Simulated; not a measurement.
Start from Rb in the bcc (W type) structure (space group Im-3m, No. 229; relaxed with 0.1 eV smearing).

```xyz
1
Lattice="-2.7856 2.7856 2.7856 2.7856 -2.7856 2.7856 2.7856 2.7856 -2.7856" Properties=species:S:1:pos:R:3 pbc="T T T"
Rb     0.0000     0.0000     0.0000
```

Cartesian axes are those of the cell as printed.

Calculations: Kohn–Sham DFT with the PBEsol functional, run with PAW and 420 eV plane waves, no SOC.

Perturbation: biaxial strain +3.00 %, plane normal [001], relaxed out of plane (Cartesian); in-plane vectors clamped, the third vector and the atoms free.

Question: What happens to the in-plane stress?

Answer: The mean in-plane stress (compression positive) is -0.059 GPa.

Stability against distortions was not tested. The final runs are not spin-polarised.
